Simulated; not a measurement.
Consider TiSi₂ (space group Cmcm, No. 63; a = 3.5271 Å, b = 13.5234 Å, c = 3.5656 Å). Axes: x, y, z lie along a, b, c of the conventional cell.

All numbers come from DFT with r2SCAN, PAW potentials and a 500 eV plane-wave cutoff, no spin-orbit coupling, earlier PAW set.

Strains are applied to the cell and any free atomic positions relax; under biaxial strain the out-of-plane vector relaxes too.

One change was made to it. Results:

The pressure (mean of the normal stresses, compression positive) goes from zero to -0.6 GPa; the volume per atom grows by 0.08 Å³ to 14.25 Å³; the band gap remains zero.

Problem. Name the change that was made.
(A) uniaxial strain ε_xx = −1.94 %
(B) biaxial strain +4.91 %, plane normal [001], relaxed out of plane
(C) biaxial strain +0.38 %, plane normal [001], relaxed out of plane

Solution. C, biaxial strain +0.38 %, plane normal [001], relaxed out of plane. For comparison, the pressure in the other runs: biaxial strain +4.91 %, plane normal [001], relaxed out of plane gives -7.0 GPa; uniaxial strain ε_xx = −1.94 % gives 3.1 GPa.

Without a gap, meshes like the base's 14×14×13 leave anisotropic stresses uncertain by several tenths of a GPa, and small strain energies with them. No phonon test of stability was made. All final runs are without spin polarisation.
